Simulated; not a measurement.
The reference is Co in the hcp (Mg type) structure (space group P6_3/mmc, No. 194; a = 2.4936 Å, c = 4.0367 Å; ferromagnetic; relaxed with 0.1 eV smearing).

Level of theory: PBE, PAW, cutoff 420 eV, no spin-orbit coupling, earlier PAW set.

For the base:

* **Pressure**: 0.0 GPa
* **Largest site moment**: 1.69 μB

One thing is altered: every lattice vector is shortened by 0.94 %, atoms relaxed at fixed cell.

Question: What happens to the energy relative to the base, pressure and largest site moment?

Answer: The energy grows by 5.9 meV/atom; the pressure (mean of the normal stresses, compression positive) goes from zero to 6.4 GPa; the largest site moment falls slightly, from 1.69 μB to 1.66 μB.

Both cells are ferromagnetic, as real hcp cobalt is. The shortened cell carries an imposed strain. No phonon test of stability was made.
